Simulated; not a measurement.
Consider CrCuO$_{2}$ (space group R-3m, No. 166; a = 2.9638 Å, c = 16.9204 Å (hexagonal axes); ferromagnetic).

The other end (x = 1) is CrAuO2 (space group R-3m, No. 166; ferromagnetic; a model cell, its experimental status unchecked): 11.75 Å³/atom, gap 0.46 eV; this end may not be an ambient phase.

The values are results of PBEsol/PAW, no SOC, not measurements.

For the base:

* **Band gap**: 0.92 eV

Modification: a fraction x = 0.5 of the Cu sites is given to Au, ordered in a cell of 8 atoms (starting symmetry P2/m) and fully relaxed. Its Cr moments, started parallel, end antiparallel: this cell is antiferromagnetic, while both ends are ferromagnetic, so the changes asked for hold the effect of the magnetic order as well as that of Au.

Tabulated Pauling electronegativity and covalent radius: Cu 1.90, 1.32 Å; Au 2.54, 1.36 Å.

Starting cell:

```xyz
8
Lattice="-1.5051 2.6069 0.0000 -4.5153 -2.6069 0.0000 1.5051 0.8690 5.7285" Properties=species:S:1:pos:R:3 pbc="T T T"
Cu     0.0000     0.0000     0.0000
Au    -3.0102     0.0000     0.0000
Cr    -3.0102     1.7379     2.8643
Cr     0.0000     1.7379     2.8643
O     -1.5051     2.6069     1.8581
O     -3.0102     0.0000     1.8581
O     -3.0102    -1.7379     3.8704
O     -1.5051     0.8690     3.8704
```

Task: Predict the new band gap and deviation of the volume from the linear.

Result: The band gap falls by 0.134 eV (0.92 eV → 0.78 eV); the deviation of the volume from the linear (Vegard-type) interpolation comes out as -2.5 %.

The magnetic state is the one reached from the starting moments; the real material's order can differ, and small cells can't hold many antiferromagnetic ones. These are small ordered cells, not random alloys; other orderings at the same x differ. Spin-orbit coupling, missing from the scalar runs, can matter with Au. Whether these cells are dynamically stable was not tested. The shares of Au and of the switch to antiferromagnetic order in these changes were not separated. No Hubbard U is applied. Where the two band edges lie in opposite spin channels, the gap is a spin-flip gap.
